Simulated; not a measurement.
The parent structure is Sn in the diamond structure (space group Fd-3m, No. 227; a = 6.569 Å). Axes: x, y, z lie along the cube axes.

Structures relaxed with r2SCAN/PAW, no spin-orbit coupling, earlier PAW set.

Base:

Simulated powder pattern, Cu Kα, λ = 1.54184 Å (kinematic, ideal powder, no thermal factors, no anomalous dispersion; the 8 strongest lines at most, above 2 %, up to 2θ = 90°):

| 2θ (°) | I/Imax (%) | hkl |
|---|---|---|
| 23.46 | 100 | (111) |
| 38.77 | 80 | (220) |
| 45.81 | 50 | (311) |
| 56.00 | 13 | (400) |
| 61.54 | 20 | (331) |
| 70.19 | 27 | (422) |
| 75.15 | 15 | (333) |
| 87.95 | 15 | (531) |

After one change:

Simulated powder pattern, Cu Kα, λ = 1.54184 Å (kinematic, ideal powder, no thermal factors, no anomalous dispersion; the 8 strongest lines at most, above 2 %, up to 2θ = 90°):

```csv
2θ (°),I/Imax (%)
23.62,100
38.82,54
39.53,26
45.32,17
46.57,32
61.68,14
69.81,9.3
71.24,17
```

Problem. Name the change that was made.
A. biaxial strain +1.04 %, plane normal [110], relaxed out of plane
B. biaxial strain −1.84 %, plane normal [001], relaxed out of plane
C. biaxial strain +0.20 %, plane normal [110], relaxed out of plane
D. strain tensor (xx, yy, zz, yz, xz, xy) = (+0.17, +0.79, −0.52, +1.12, +0.59, +1.16) %

Solution. B, biaxial strain −1.84 %, plane normal [001], relaxed out of plane. Its volume per atom is 34.72 Å³ against 35.43 Å³, and its space group is I4_1/amd (No. 141).

Stability against distortions was not tested.
